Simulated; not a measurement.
**germanium: the defect Pb_Ge**

Calculation: PBE, PAW (plane waves to 420 eV). Details: 64-site cell; 2×2×2 shifted k-points; start: the Ge site; no spin–orbit coupling; the functional closes the host's gap; energies good to tenths of an eV.

Neighbours after relaxation, in Å: of the Pb atom: Ge 2.67, Ge 2.67, Ge 2.67, Ge 2.67.

Formation energies E_f are those of the neutral cell. Chemical conditions: host crystal and elements as references (Δμ(Ge) = 0.00 eV, Δμ(Pb) = 0.00 eV; Pb taken from its element, since no compound that bounds it was computed at this level; only phases computed here count, gases as isolated molecules at 0 K). Reference phases: Ge: germanium, Pb: fcc Pb.

| charge | moment (μB) | point group | largest move off a lattice site (Å) | E_f, host crystal and elements as references (eV) |
|---|---|---|---|---|
| 0 | not spin-polarised | Td | 0.18 | 0.94 |

Point groups are those of the whole cell at tolerances of 0.03 and 0.1 Å ("near" where only the looser one holds); none is given for unsettled states.

All states together cost around 50 core-minutes (rough).
